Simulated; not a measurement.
A calculation on C11b WSi2 returned lattice constant a 3.202 Å, lattice parameter c 7.816 Å, equilibrium volume per atom 13.36 Å³/atom, bulk modulus 231 GPa, cohesive energy 6.80 eV/atom, formation enthalpy -0.448 eV/atom.

For reference: lattice constant a 3.214 Å (measured, temperature not stated, not corrected to a static lattice; as tabulated in Pavlosiuk et al. (2022), arXiv:2202.05362); lattice parameter c 7.831 Å (measured, temperature not stated, no zero-point or thermal correction; as tabulated in Pavlosiuk et al. (2022), arXiv:2202.05362); formation enthalpy -0.283 ± 0.02 eV/atom (measured, 298 K, copied from a table, unchecked, not corrected to a static lattice; as tabulated in Wang et al. (2021), doi:10.1038/s41598-021-94550-5).

Task: Which level of theory produced these numbers?
A) PBEsol
B) revPBE
C) r²SCAN
D) r²SCAN-D4

Result: A, PBEsol

The others give: revPBE 3.239 Å, 7.889 Å, 13.80 Å³/atom, 212 GPa, 5.75 eV/atom, -0.314 eV/atom; r²SCAN 3.211 Å, 7.804 Å, 13.42 Å³/atom, 232 GPa, 6.08 eV/atom, -0.311 eV/atom; r²SCAN-D4 3.202 Å, 7.787 Å, 13.31 Å³/atom, 238 GPa, 6.27 eV/atom, -0.353 eV/atom.

Unless a cell is named, each level is at its own relaxed cell (PBEsol 13.36, r²SCAN 13.42, r²SCAN-D4 13.31, revPBE 13.80 Å³/atom).

The program's density-functional and Hartree–Fock values are scalar-relativistic unless marked +SOC, with PAW data made under PBE.
